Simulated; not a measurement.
## Evanescent states of BN (P6_3/mmc, 4 atoms a cell, 9.7 Å³ an atom) along the normal of (001)

The layers are stacked with N above N and B above the hexagon centres, unlike ordinary hexagonal BN, where B sits above N.

The numbers are results of r2SCAN (plane waves, PAW), not measurements.

The gap is the functional's own, uncorrected, and κ follows it; spin-orbit coupling is left out. Mid-gap means the computed energy nearest the middle.

Energies count from the valence-band top; κ is the least over a 18×18 mesh across the current.

```tsv
E (eV)	κ (1/Å)	where
0.10	0.197	off Γ
0.30	0.325	off Γ
0.50	0.403	off Γ
0.70	0.459	off Γ
0.90	0.459	Γ
1.10	0.452	Γ
1.30	0.444	Γ
1.50	0.436	Γ
1.70	0.427	Γ
1.90	0.418	Γ
2.10	0.407	Γ
2.30	0.396	Γ
2.50	0.383	Γ
2.70	0.370	Γ
2.90	0.355	Γ
3.10	0.339	Γ
3.30	0.321	Γ
3.50	0.302	Γ
3.70	0.280	Γ
3.90	0.200	off Γ
```

**Question.** How thick must the barrier be to attenuate the transmission by 10^4 when the electrodes' Fermi level lies at 2.30 eV, and what attenuation does that film give at 1.30 eV?

**Answer.** d = 4 ln 10 / (2 × 0.396) = 11.6 Å. At 1.30 eV it gives 4 × 0.444/0.396 = 4.5 decades.
